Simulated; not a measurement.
Take ZnTe in the zinc blende structure (space group F-43m, No. 216; a = 6.1791 Å) as the base. Axes: x, y, z lie along the cube axes.

(Cell as relaxed with PBE.)

Levels (PAW): PBE (420 eV, spin-orbit coupling left out); r2SCAN (500 eV, without spin-orbit coupling).

Each level relaxes its own structure.

```tsv
base	PBE	r2SCAN
volume per atom	29.49 Å³	28.56 Å³
lattice parameter a	6.179 Å	6.113 Å
band gap	1.08 eV	1.79 eV
```

One thing is altered: tensor shear ε_xz = +1.32 % (engineering shear γ = 0.0264); the atoms relax in the strained cell.

```csv
quantity,PBE,r2SCAN
"stress (xx, yy, zz, yz, xz, xy; compression positive)","(0.02, 0.00, 0.02, 0.00, -0.79, 0.00) GPa","(0.02, 0.00, 0.02, 0.00, -0.89, 0.00) GPa"
band gap,0.99 eV,1.69 eV
"valence-band top at Γ (three highest levels, from the VBM)","0.00, -0.09, -0.15 eV","0.00, -0.10, -0.17 eV"
gap character,direct at Γ,direct at Γ
```

PBE's band gap lies 0.70 eV below r2SCAN's; the two agree on the gap character. Neither level is exact; r2SCAN is the comparison here, not a measurement.

Spin-orbit coupling, missing from the scalar runs, can matter with Te. No phonon test of stability was made. Labels are those of the standard path for the cell's own space group.
